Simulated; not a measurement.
# SnTe: pressure series

Base system: SnTe in the rock salt structure (space group Fm-3m, No. 225; a = 6.409 Å).

Cell and atoms are relaxed at each pressure.

Level of theory: DFT with PBE, PAW potentials and a 420 eV plane-wave cutoff, no spin-orbit coupling.

```tsv
change	density	band gap
base	6.21 g/cm³	0.05 eV
pressure −2 GPa	5.88 g/cm³	0.20 eV
pressure −1 GPa	6.05 g/cm³	0.12 eV
pressure 0.9 GPa	…	zero
pressure 15 GPa	7.78 g/cm³	zero
pressure 22.5 GPa	8.33 g/cm³	zero
pressure 30 GPa	8.79 g/cm³	zero
```

### Question
What belongs in the blanks?

### Answer

- pressure 0.9 GPa, density: 6.35 g/cm³

Spin-orbit coupling, missing from the scalar runs, can matter with Te. Load acts through the strain it causes; cell and atoms are relaxed under it. Whether these cells are dynamically stable was not tested. No other phases were tried under pressure. All final runs are without spin polarisation. The zero or small gap of SnTe can change with the level of theory.
